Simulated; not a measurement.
The structure below was relaxed with PBEsol-D3(BJ), PAW, 420 eV (no SOC).

```
CELL_PARAMETERS angstrom
      3.28997     0.00000     0.00000
     -1.64498     2.84920     0.00000
      0.00000     0.00000     4.19698
ATOMIC_POSITIONS crystal
  Be 0.00000 0.00000 0.00000
  S  0.33333 0.66667 0.27146
  S  0.66667 0.33333 0.72854
```

**Question.** Find the space group and the Wyckoff positions.

**Answer.** Space group P-3m1 (No. 164); a = 3.290 Å, b = 3.290 Å, c = 4.197 Å, α = 90.00°, β = 90.00°, γ = 120.00°

| atom | site | symmetry | x | y | z |
|---|---|---|---|---|---|
| Be | 1a | -3m. | 0.0000 | 0.0000 | 0.0000 |
| S | 2d | 3m. | 0.3333 | 0.6667 | 0.2715 |

**Question.** Describe the coordination.

**Answer.** The crystal has 3 atoms in its conventional cell. Conventional cell: a = b = 3.2900 Å, c = 4.1970 Å, α = β = 90.00°, γ = 120.00°. Be sees 6 S at 2.215 Å (octahedral). S has 3 Be at 2.215 Å (trigonal pyramidal). (Neighbours: up to the widest gap in distance over summed covalent radii, below 1.35, at either atom; cation-cation and far metal-metal contacts left out.)

Whether these cells are dynamically stable was not tested. All final runs are without spin polarisation. The cell was made from TaS2 by this change: Ta → Be; the result is a hypothetical phase, not in the database extracts checked. BeS2 changed shape or symmetry markedly on relaxing and may have left the parent's structure type.
